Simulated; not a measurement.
**O on the 1x1 (111) surface of rock-salt TiN (cut with top plane N), one in a 2x1 cell, started at the site 'top Ti'**

Host crystal: rock-salt TiN, a metal or without a clear band gap (PBE).

The numbers are results of PBE (plane waves to 420 eV, PAW), not measurements.

Model: 15-atom slab, 6.9 Å thick at the start under the adsorbate (thin: gaps and levels are the slab's own), 5x10x1 mesh, Fermi-Dirac 0.1 eV, dipole correction, 6 atoms held, the rest relaxed; symmetry of the start imposed; spin-polarised, no spin-orbit, no U, no dispersion correction. The starting moment vanished. At the end it is bonded to N + Ti. In PBE this state lies 0.11 eV over the lowest of the starts that converged ('bridge N (span 1.7 Å)', where the adsorbate paired with a surface N atom).

```json
{
  "energy of the end state, in which the adsorbate paired with a surface N atom, against ½ O2(g)": "-0.099 eV",
  "work_function_of_the_top_face": "6.79 eV",
  "change_of_the_step_from_the_bottom_to_the_top_vacuum_level_against_the_clean_slab": "0.020 eV",
  "energy_released_by_relaxation": "2.86 eV",
  "height of the binding atom over the mean of the host atoms within 0.3 Å of the top one": "1.062 Å",
  "magnetic_moment_of_the_cell": "0.00 μB",
  "largest_move_of_a_host_atom": "0.25 Å",
  "note": "in the relaxation the adsorbate left its starting site by 1.0 Å",
  "cost": "roughly 50 core-minutes"
}
```

A negative adsorption energy means that the adsorbate is more stable on the surface than in its reference.
